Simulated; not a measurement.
Worked energetics: wurtzite AlN(10-10)

Periodic model of wurtzite AlN(10-10), 3 double layers (cell 9.3 x 10.0 Å; k mesh 1x1x1). Calculation: PBE-D3(BJ) (plane waves to 420 eV, PAW). The slab states were run without spin polarisation. Energies are electronic; tops by NEB or saddle search, between local minima that need not be the lowest, on an unconverged cell and mesh. A partial Hessian shows a single imaginary mode at the top, within the atoms moved.

Step: PH3 dissociates at its P-H bond, P on Al and H on N (to an N site 3.2 Å from the first).

Total energies of the cell in eV (only differences have meaning):

```csv
state,energy (eV)
start,-34065.871
top of the barrier,-34065.742
end,-34066.691
```

Question: Work out the barrier, the reaction energy, the back barrier, the rate at 373 K and the temperature at which it reaches one per second, for an assumed prefactor of 1e13 per second.

Answer: Barrier = -34065.742 - (-34065.871) = 0.13 eV. Reaction energy = -34066.691 - (-34065.871) = -0.82 eV. Back barrier = barrier - reaction energy = 0.95 eV.
With an assumed prefactor of 1e13 per second, the rate at 373 K (kT = 0.0321 eV) is 1e13 x exp(-0.13 / 0.0321) = about 10^11.2 per second, and it reaches one per second at T = 0.13 / (8.617e-5 x ln 1e13) = about 50 K. This rate is for a molecule that stays adsorbed, which desorption can pre-empt. A hydrogen atom moves in this step, so zero-point energy and tunnelling, left out here, usually make it faster, above all at low temperature.
